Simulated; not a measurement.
# What uniaxial stress, 0.5 GPa tension along x does to CdS

The reference is CdS in the zinc blende structure (space group F-43m, No. 216; a = 5.9271 Å). Axes: x, y, z lie along the cube axes.

Modification: uniaxial stress, 0.5 GPa tension along x, with the cell and atoms free to relax against it.

The values are results of DFT with PBE, PAW potentials and a 420 eV plane-wave cutoff, no spin-orbit coupling, earlier PAW set, not measurements. Γ-centred 10×10×10 mesh, Fermi–Dirac width 0.05 eV.

The volume per atom goes up by 0.08 Å³, from 26.03 Å³ to 26.11 Å³ and the space group goes from F-43m (No. 216) to I-4m2 (No. 119). The shortest interatomic distance grows by 0.0029 Å, from 2.567 Å to 2.569 Å and the energy goes up by 0.7 meV/atom. The band gap shrinks by 0.03 eV (1.04 eV → 1.01 eV) and the gap character stays direct at Γ. The electron mass stays 0.12 mₑ (at Γ) and the valence-band top at Γ (three highest levels, from the VBM) goes from 0.00, 0.00, 0.00 eV to 0.00, 0.00, -0.07 eV. The strain response (xx, yy, zz) amounts to (+1.72, −0.70, −0.70) %.

Final structure:

```yaml
crystal:
  lattice:
    - [0.00000, 2.94289, 2.94289]
    - [3.01440, 0.00000, 2.94289]
    - [3.01440, 2.94289, 0.00000]
  atoms:
    - { symbol: S, position: [0.75000, 0.75000, 0.75000] }
    - { symbol: Cd, position: [0.00000, 0.00000, 0.00000] }
```

Cost of the whole job for the changed cell (relaxation, final SCF and bands): very roughly 50 core-seconds.

Masses are band curvatures over ±0.01 Å⁻¹ around the edge. Stability under load was not tested beyond the relaxation. Labels are those of the standard path for the cell's own space group.
